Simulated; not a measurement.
# Mg2Sn: pressure 9 GPa

The reference is Mg$_{2}$Sn (space group Fm-3m, No. 225; a = 6.8162 Å).

It is then changed as follows: a hydrostatic pressure of 9 GPa.

Calculations: plane-wave PAW DFT at the PBE level (unnamed code 420 eV), no spin-orbit coupling. k-mesh 12×12×12 (Γ-centred); smearing 0.05 eV (Fermi–Dirac).

```csv
quantity,base,changed,shift
density,3.51 g/cm³,4.11 g/cm³,+0.60 g/cm³
lattice parameter a,6.816 Å,6.465 Å,-0.351 Å
shortest interatomic distance,2.951 Å,2.800 Å,-0.1519 Å
enthalpy H = E + PV relative to the base's energy,–,+1.36 eV/atom,–
band gap,zero,zero,–
```

Final structure:

```xyz
3
Lattice="0.0000 3.2327 3.2327 3.2327 0.0000 3.2327 3.2327 3.2327 0.0000" Properties=species:S:1:pos:R:3 pbc="T T T"
Mg     1.6164     1.6164     1.6164
Mg     4.8491     4.8491     4.8491
Sn     0.0000     0.0000     0.0000
```

Load acts through the strain it causes; cell and atoms are relaxed under it. Stability against distortions was not tested. No other phases were tried under pressure.
